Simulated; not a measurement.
# Short convergence ladders for MoS2 (R3m, 3 atoms in the cell)

```
MoS2
1.0
    1.60011     0.92382     6.51451
   -1.60011     0.92382     6.51451
    0.00000    -1.84765     6.51451
Mo S
1 2
Direct
  0.00234   0.00234   0.00234
  0.41294   0.41294   0.41294
  0.25330   0.25330   0.25330
```

Base method: PBE (plane waves, PAW).

Base settings: basis.ecutwfc = 420 eV; kpoints.mp_grid.grid = 9 9 9; hamiltonian.xc = pbe; hamiltonian.pseudopotentials = {kind: paw} (the program's default PAW files); scf.occupations.method = fermi_dirac; scf.occupations.width = 0.01 eV.

The count of work is k-points × plane waves × bands × iterations; it is no time. Core times come from one kind of shared machine, to one figure; runs under 30 s give none.

**The cutoff for other potential files**

Level: DFT, PBE, plane waves, harder PAW files (source: dft).

In this ladder: hamiltonian.pseudopotentials = {kind: paw, source: dft}.

The second cell is the first with its lattice scaled by 0.98.

The mesh stays at the base's, so the ladder's end is converged at best in this setting alone.

The first pressure column holds the program's estimate of the finite-basis (Pulay) stress, which hides part of the cutoff error; the other is without it.

Only quantities that move along the ladder and can be compared are tabulated.

```csv
basis.ecutwfc,free energy less the last step's (meV/atom),energy of the compressed cell less the first (meV/atom),pressure (GPa),pressure without the Pulay estimate (GPa),largest difference of a force vector from the last step's (eV/Å),count of work / last
230 eV,2621.65,13.77,-2.94,-87.28,0.103,0.12
280 eV,657.80,38.11,1.17,-29.70,0.139,0.15
355 eV,58.44,26.38,-0.61,-4.59,0.010,0.20
435 eV,2.44,27.57,-0.45,-0.70,0.001,0.28
510 eV,0.46,27.51,-0.45,-0.46,0.000,0.35
610 eV,0.24,27.50,-0.46,-0.46,0.000,0.46
765 eV,0.12,27.49,-0.46,-0.46,0.000,0.65
1020 eV,0.00,27.49,-0.46,-0.46,0.000,1.0
```

Coarsest basis.ecutwfc that holds the pressure without the Pulay estimate within 0.1 GPa of the last step, with all finer ones: 510 eV, at 0.35 of the last step's count of work; the step before is off by 0.24 GPa.

Coarsest basis.ecutwfc that holds the free energy within 5 meV/atom of the last step, with all finer ones: 435 eV, at 0.28 of the last step's count of work; the step before is off by 58 meV/atom.

Coarsest basis.ecutwfc that holds the energy of the compressed cell less the first within 2 meV/atom of the last step, with all finer ones: 355 eV, at 0.20 of the last step's count of work; the step before is off by 11 meV/atom.

The energy difference between the two cells stays within 1 meV/atom of the last step's from 435 eV on, the total only from 510 eV on: much of the error is common to both cells and cancels.

At the lowest cutoff the pressure without the Pulay estimate lies 86.8 GPa under the last step's, the usual sign of Pulay stress in an incomplete plane-wave basis.

**The relaxed cell against the cutoff**

On MoS2 (R3m, 3 atoms in the cell): atoms on their sites.

In this ladder: relax = cell and atoms.

The mesh stays at the base's, so the ladder's end is converged at best in this setting alone.

Only quantities that move along the ladder and can be compared are tabulated.

```csv
basis.ecutwfc,relaxed volume (Å³/atom),relaxation steps,core time / last (rough)
295 eV,21.162,34,1
355 eV,21.498,18,0.7
420 eV,21.798,13,0.6
505 eV,21.647,10,0.6
630 eV,21.724,10,0.7
840 eV,21.775,10,1
```

State of the relaxed volume at the end of the ladder: still drifting one way, by 0.13 Å³/atom over the last two steps, so the last step is no safe reference.

At the lowest cutoff the cell relaxes to a volume 2.8 % smaller than at the highest. This is not a clean cutoff effect: MoS2 is layered, and PBE without a dispersion correction barely binds the layers. The gap between them comes out too wide and is so soft that the volume also depends on where the relaxation stops, which can scatter the values from step to step. The program relaxes on a stress corrected for the finite basis.

On the base run: the starting cell comes from a database of computed structures (which also holds hypothetical and non-ambient phases and stackings), without a prior relaxation at this level. Its lattice was rescaled by up to half a per cent. One atom was moved a little off its site on purpose. In the base run, forces exceed 1 eV/Å.

Left out of this page: 2 runs of the series stopped by limits of time or memory.

Keys are those of the program.
